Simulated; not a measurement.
Wurtzite ZnTe (metastable phase), treated with BLYP (plane waves, PAW).

Numerical settings: plane-wave cutoff 520 eV, 12×12×6 k mesh (along the axes of the cell as run), Fermi–Dirac smearing 0.01 eV, scalar-relativistic PAW data made under PBE.

Response to compression and expansion:

Shape and atoms are relaxed at each volume.

```json
[
 {"V (Å³/atom)": "30.264", "P (GPa)": "1.59", "direct gap at Γ (eV)": "0.871", "c (Å)": "7.243", "a (Å)": "4.393"},
 {"V (Å³/atom)": "30.895", "P (GPa)": "0.75", "direct gap at Γ (eV)": "0.782", "c (Å)": "7.287", "a (Å)": "4.425"},
 {"V (Å³/atom)": "31.525", "P (GPa)": "0.00", "direct gap at Γ (eV)": "0.691", "c (Å)": "7.337", "a (Å)": "4.455"},
 {"V (Å³/atom)": "32.156", "P (GPa)": "-0.68", "direct gap at Γ (eV)": "0.605", "c (Å)": "7.385", "a (Å)": "4.484"},
 {"V (Å³/atom)": "32.786", "P (GPa)": "-1.27", "direct gap at Γ (eV)": "0.527", "c (Å)": "7.429", "a (Å)": "4.515"}
]
```

A straight line through the gaps at Γ against ln V gives a volume deformation potential dE_g(Γ)/d ln V of -4.3 eV: the gap at Γ widens under compression.

Note: the cell is over a tenth larger than the published one: the level's own overestimate first of all, though another phase or state, or a fault of the published cell, is possible; the bulk modulus comes from volumes at which shape and atoms were relaxed.

Spin–orbit coupling is not included; with these elements it can move the gap by several tenths of an eV or more.
